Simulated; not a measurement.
An input (r2SCAN+rVV10, without spin-orbit coupling):

Input:
```yaml
crystal:
  lattice:
    - [5.9300331829, 0, 0]
    - [0, 5.5488203733, 0]
    - [0, 0, 4.7068463787]
  atoms:
    - { symbol: Pb, position: [0.7297977289, 0.5108813329, 0.75] }
    - { symbol: Pb, position: [0.2702022711, 0.4891186671, 0.25] }
    - { symbol: Pb, position: [0.7297977289, 0.9891186671, 0.25] }
    - { symbol: Pb, position: [0.2702022711, 0.0108813329, 0.75] }
    - { symbol: O, position: [0.6329984315, 0.9071586623, 0.75] }
    - { symbol: O, position: [0.3670015685, 0.0928413377, 0.25] }
    - { symbol: O, position: [0.6329984315, 0.5928413377, 0.25] }
    - { symbol: O, position: [0.3670015685, 0.4071586623, 0.75] }
basis: { ecutwfc: 500, ecutrho_ratio: 4, xc_grid: 4, fft_grid_basis: typed }
kpoints: { mp_grid: { grid: [6, 6, 7] } }
hamiltonian:
  xc: r2scan
  dispersion: rvv10
  pseudopotentials: { kind: paw }
scf: { occupations: { method: fermi_dirac, width: 0.05 }, convergence: { dr2_threshold: 0.0000000008 } }
relax: { f_tol: 0.005, max_steps: 50 }
output: { forces: true, stress: true }
checkpoint: { write: state.ck, write_every: 1000 }
```

Question: Which symmetry and how many k-points will the program report, and about how many plane waves at Γ?

Answer: Space group Pbcm (ITA 57) with 8 operations, k-points 64 of 252, and 3945 plane waves at Γ.

Question: And the final pressure?

Answer: -0.22 GPa (compression positive).

The cells carry an imposed strain or load. No phonon test of stability was made. The cell was made from PbO (space group Pbcm, No. 57) by this change: uniaxial strain ε_yy = +0.76 %.
